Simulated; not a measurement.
Defect: Os vacancy in TiOs (Pm-3m), neutral cell. The step: one Os atom jumps into the vacancy from a nearby Os site; the atom moves 3.09 Å along (-1.00, 0.00, 0.00) of the unit cell; the moving atom starts with neighbours 5 Os at 3.09; 4 Ti at 2.66, 4 Ti at 2.68 Å and ends with 5 Os at 3.09; 4 Ti at 2.66, 4 Ti at 2.68 Å. DFT values are from the program (plane-wave PAW, 420 eV unless said) in a cell of 36 host sites, spin-restricted, static, with no finite-size correction. Forms of the defect that were not tried may lie lower. The barrier is not converged on the 2×2×3 k-point mesh: going to the denser mesh shifts it by more than going from PBE to r2SCAN does. For the PBE band: the saddle point's order was not checked, and it lies on a symmetry element of the cell, where a band can be held.

```json
[
 {"Level": "CHGNet universal potential (has no charge state), its own band", "Forward barrier (eV)": "1.89", "Cost of the band or of the saddle's single point": "-"},
 {"Level": "PBE, a 2×2×3 k-point mesh shifted by half a step, band relaxed", "Forward barrier (eV)": "4.56", "Cost of the band or of the saddle's single point": "about 90 core-minutes (a rough figure)"},
 {"Level": "PBE, a 3×3×5 k-point mesh shifted by half a step, same geometries", "Forward barrier (eV)": "5.04", "Cost of the band or of the saddle's single point": "roughly 7 core-minutes"},
 {"Level": "r2SCAN at 500 eV, a 2×2×3 k-point mesh shifted by half a step, same geometries", "Forward barrier (eV)": "4.80", "Cost of the band or of the saddle's single point": "around 6 core-minutes (rough)"}
]
```

The program is a first-principles code.
